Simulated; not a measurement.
Ru interstitial in alpha quartz (start: void with 6O2Si nearest; 72-site cell, 2×2×2 Γ-centred sampling). Method: PBE, PAW (plane waves to 420 eV). Total energies of the localised charge states, counted from that of charge +2, and their image corrections (point charge with alignment); the host's valence-band maximum lies at 1.990 eV on the cells' energy zero and its gap is 5.68 eV.

```json
[
 {"charge": "+2", "moment (μB)": "not spin-polarised", "E − E(first) (eV)": "0.000", "correction (eV)": "2.377"},
 {"charge": "+1", "moment (μB)": "3.0", "E − E(first) (eV)": "5.164", "correction (eV)": "0.802"},
 {"charge": "0", "moment (μB)": "not spin-polarised", "E − E(first) (eV)": "11.474", "correction (eV)": "0.000"},
 {"charge": "−1", "moment (μB)": "1.0", "E − E(first) (eV)": "17.399", "correction (eV)": "-0.043"}
]
```

**Question.** Derive the transition levels above the valence-band maximum and say which of them are thermodynamic.

**Answer.** A level is the Fermi energy at which two charges have equal formation energy: ε(q/q′) = [E(q′) + corr(q′) − E(q) − corr(q)] / (q − q′) − E_VBM.
ε(+2/+1) = [(5.164 + 0.802) − (0.000 + 2.377)] / 1 − 1.990 = 1.60 eV
ε(+1/0) = [(11.474 + 0.000) − (5.164 + 0.802)] / 1 − 1.990 = 3.52 eV
ε(0/−1) = [(17.399 + -0.043) − (11.474 + 0.000)] / 1 − 1.990 = 3.89 eV
Thermodynamic levels at least 0.1 eV inside the gap: (+2/+1) at 1.60 eV; (+1/0) at 3.52 eV; (0/−1) at 3.89 eV. Corrections reach 2.38 eV, so the outer levels may be off by several tenths of an eV. Charges with a result: +2, +1, 0, −1. Others weren't obtained, and one of them could lie lower, also by skipping a charge. The geometries come from one start. Flagged in the runs: a doubtful potential alignment, a host whose relaxation on this sampling wasn't shown to rest, a strain field that reaches the edge of the cell.
